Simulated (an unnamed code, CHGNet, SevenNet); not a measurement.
## TaSe₂ (P-3m1, No. 164, 3 atoms in the cell; start mp-11324; undistorted form, which takes a superstructure on cooling): properties by level of theory

```csv
level (code),equilibrium lattice constant a (Å),c axis length (Å)
CHGNet 0.3.0,3.506,?
SevenNet-0,3.490,?
SevenNet-l3i5,3.499,6.861
PBE-D3(BJ) (unnamed code),?,6.149
```

### Question
What belongs in the gaps?

### Answer

- CHGNet 0.3.0, c axis length (Å): 6.772
- SevenNet-0, c axis length (Å): 6.656
- PBE-D3(BJ) (unnamed code), equilibrium lattice constant a (Å): 3.439

Caveats: the relaxation could not lower the start's symmetry, so the cell can be a saddle point above a distorted one (CHGNet 0.3.0, SevenNet-0, SevenNet-l3i5, PBE-D3(BJ)). The unnamed code's density-functional and Hartree–Fock values are scalar-relativistic unless marked +SOC, with PAW data made under PBE.

A start named mp-… is a Materials Project structure, which need not be a measured phase.
